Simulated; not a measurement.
**Band offsets of BAs against BP**

Offsets in eV, BAs less BP, by the potential line-up in superlattices of n layers of BP and m of BAs; lattices are PBE's; HSE06 edges stand on the PBE line-up; where a layer carries a field, the mean of both interfaces. Materials are held in the type named, stable or not.

Levels used, each named beside its values: PBE (plane waves to 420 eV, PAW); HSE06 (plane waves to 420 eV, PAW). Geometries and values that name no level are of the first. Spin–orbit coupling is left out; PBE gaps are too small against experiment. HSE06 ran on meshes of its own (6×6×5, 6×6×4, 9×9×3); its edges and gaps are taken over the mesh and over extra points off it, mostly where PBE has its edges.

| type and plane | in-plane lattice | n/m | interfaces | ΔEv PBE | ΔEc PBE | ΔEv HSE06 | ΔEc HSE06 |
|---|---|---|---|---|---|---|---|
| (1) zinc blende (001) | BAs | 6/6 | plain | 0.00 | +0.96 | 0.00 | +0.94 |
| (2) zinc blende (001) | BP | 6/6 | plain | +0.78 | 0.00 | +0.83 | -0.06 |
| (3) zinc blende (111) | BAs | 7/8 | plain | +0.31 | +0.46 | +0.35 | +0.41 |
| (4) zinc blende (111) | BP | 4/5 | plain | (withheld) | (withheld) | (withheld) | (withheld) |

Q: Complete the blanks.

A: 
- (4) zinc blende (111), ΔEv PBE: +0.81
- (4) zinc blende (111), ΔEc PBE: +0.14
- (4) zinc blende (111), ΔEv HSE06: +0.86
- (4) zinc blende (111), ΔEc HSE06: +0.08
